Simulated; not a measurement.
An input (r2SCAN+rVV10, no spin-orbit coupling):

Input:
```yaml
crystal:
  lattice:
    - [6.0177990602, 0, 0]
    - [0, 3.471218544, 0]
    - [-0.0035867399, 0, 11.9086250231]
  atoms:
    - { symbol: Ti, position: [0.9994608117, 0, 0.0112205538] }
    - { symbol: Ti, position: [0.0002168929, 0, 0.4964005096] }
    - { symbol: Ti, position: [0.5000937976, 0.5, 0.0099359254] }
    - { symbol: Ti, position: [0.5000808138, 0.5, 0.4969102635] }
    - { symbol: S, position: [0.6664405055, 0, 0.1226513794] }
    - { symbol: Se, position: [0.6664544645, 0, 0.6278178545] }
    - { symbol: S, position: [0.1668688564, 0.5, 0.1227504523] }
    - { symbol: S, position: [0.1678090369, 0.5, 0.6114201843] }
    - { symbol: S, position: [0.8323897839, 0.5, 0.3816092976] }
    - { symbol: Se, position: [0.8340705826, 0.5, 0.8771700185] }
    - { symbol: Se, position: [0.3340595629, 0, 0.3654092643] }
    - { symbol: Se, position: [0.3320548911, 0, 0.8767042966] }
basis: { ecutwfc: 500, ecutrho_ratio: 4, xc_grid: 2, fft_grid_basis: typed }
kpoints: { mp_grid: { grid: [8, 13, 4] } }
hamiltonian:
  xc: r2scan
  dispersion: rvv10
  pseudopotentials: { kind: paw }
scf: { occupations: { method: fermi_dirac, width: 0.05 }, convergence: { dr2_threshold: 0.0000000012 } }
output: { forces: true, stress: true }
checkpoint: { write: state.ck, write_every: 1000 }
```

Which symmetry and how many k-points will the program report, and about how many plane waves at Γ?

Space group Pm (ITA 6) with 2 operations, k-points 126 of 416, and 6315 plane waves at Γ.

Each cell is one ordered arrangement of few atoms, which overstates ordering effects compared with a random alloy. No phonon test of stability was made. The final runs are not spin-polarised. The cell was made from TiS2 by this change: x(Se) = 0.5, 12 atoms, Pm.
